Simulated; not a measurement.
## Effect of biaxial strain +2.70 %, plane normal [001], relaxed out of plane on KNbO3

Start from KNbO₃ in the cubic perovskite structure (space group Pm-3m, No. 221; a = 3.987 Å). Axes: x, y, z lie along the cube axes.

It is then changed as follows: tensile biaxial strain of 2.70 % in the plane normal to [001], as in epitaxy on a mismatched substrate; the out-of-plane cell vector and the atoms relax.

Computed with PBEsol/PAW, no spin-orbit coupling, earlier PAW set. Settings: 8×8×8 k-points, 0.05 eV Fermi–Dirac smearing.

The volume per atom goes up by 0.57 Å³ (12.67 Å³ → 13.24 Å³) and the space group changes from Pm-3m (No. 221) to P4/mmm (No. 123). The energy goes up by 25 meV/atom and the band gap decreases by 0.135 eV to 1.40 eV. The gap character is indirect, A → Γ and the smallest direct gap drops by 0.11 eV (2.18 eV → 2.07 eV). The out-of-plane strain amounts to -0.92 % and the ratio −ε⊥/ε∥ is 0.34.

Final structure (turned so that z lies along the plane normal):

```yaml
crystal:
  lattice:
    - [4.09434, 0.00000, 0.00000]
    - [0.00000, 4.09434, 0.00000]
    - [0.00000, 0.00000, 3.95003]
  atoms:
    - { symbol: K, position: [0.00000, 0.00000, 0.00000] }
    - { symbol: Nb, position: [0.50000, 0.50000, 0.50000] }
    - { symbol: O, position: [0.00000, 0.50000, 0.50000] }
    - { symbol: O, position: [0.50000, 0.50000, 0.00000] }
    - { symbol: O, position: [0.50000, 0.00000, 0.50000] }
```

No phonon test of stability was made. Many cubic perovskites are stable only at high temperature; tilts and polar distortions were not tested. This is not the structure that KNbO3 has at room temperature and ambient pressure. Labels are those of the standard path for the cell's own space group.
